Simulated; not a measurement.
Zinc-blende MgSe (model structure) was calculated with r²SCAN+rVV10 (plane waves, PAW).

Settings: plane-wave cutoff 500 eV, 10×10×10 k mesh, gaussian smearing 0.02 eV, scalar-relativistic PAW data made under PBE.

Cell (relaxed at this level):

Space group F-43m (No. 216); a = 5.9260 Å, b = 5.9260 Å, c = 5.9260 Å, α = 90.00°, β = 90.00°, γ = 90.00°

| atom | site | symmetry | x | y | z |
|---|---|---|---|---|---|
| Mg | 4a | -43m | 0.0000 | 0.0000 | 0.0000 |
| Se | 4d | -43m | 0.7500 | 0.7500 | 0.7500 |
(The calculation used a cell of 2 atoms; values per cell refer to that cell.)

Task: Predict the band gap.

Result: 
- band gap = 3.32 eV (on the SCF k mesh)

Note: the relaxation could raise the start's symmetry but not lower it, so the cell can be a saddle point.

Spin–orbit coupling is not included.

The computed numbers hold no vibrational or temperature effects.

Computing time: roughly 40 core-seconds.

A model structure was made by putting elements into a prototype or built by hand; it is no filed structure, need not be a known phase, and can be a saddle point held by its symmetry.
